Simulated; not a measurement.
Input:

```yaml
crystal:
  lattice:
    - [5.72395, 0.00000, 0.00000]
    - [2.86198, 4.95709, 0.00000]
    - [2.86198, -1.65236, 2.32675]
  atoms:
    - { symbol: Ba, position: [0.99636, 0.00182, 0.00546] }
    - { symbol: Ti, position: [0.96811, 0.51595, 0.54784] }
    - { symbol: O, position: [0.53495, 0.97678, 0.95332] }
    - { symbol: O, position: [0.53495, 0.48827, 0.95332] }
    - { symbol: O, position: [0.02345, 0.48827, 0.95332] }
```

No spin polarisation.

Calculations: r2SCAN (PAW; 500 eV plane waves; no SOC), earlier PAW set. k-mesh 8×8×8 (Γ-centred); smearing 0.05 eV (Fermi–Dirac).

Estimate the space group.

R3m (No. 160).

What mean in-plane stress (compression positive) does the calculation give?

-2.4 GPa.

The cells carry an imposed strain or load. No phonon test of stability was made. All final runs are without spin polarisation. The cell was made from BaTiO₃ (space group R3m, No. 160) by this change: biaxial strain +0.77 %, plane normal [001], relaxed out of plane. This is not the structure that BaTiO3 has at room temperature and ambient pressure.
